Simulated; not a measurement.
For GeS (model structure, started from the beta GaS type, P6₃/mmc, No. 194, 8 atoms in the cell; on relaxation the Ge–Ge bonds of that type open, which leaves separate buckled GeS layers with only weak binding between them), PBE (PAW) gives:

| Item | Result |
|---|---|
| lattice parameter a | 3.492 Å |
| c axis length | 23.644 Å |
| formation enthalpy | -0.218 eV/atom |

Q: What does PBE-D3(BJ) (plane waves, PAW) give for the same quantities?

A: 
- lattice constant a: 3.480 Å (drops by 0.3 %)
- lattice parameter c: 19.531 Å (drops by 17 %)
- formation enthalpy: -0.227 eV/atom (moves by -0.009 eV/atom)

Changes are worked out from the printed values.

Unless a cell is named, each level is at its own relaxed cell (PBE 31.21, PBE-D3(BJ) 25.60 Å³/atom).

The program's density-functional and Hartree–Fock values are scalar-relativistic unless marked +SOC, with PAW data made under PBE.

A model structure was made by putting elements into a prototype or built by hand; it is no filed structure, need not be a known phase, and can be a saddle point held by its symmetry.
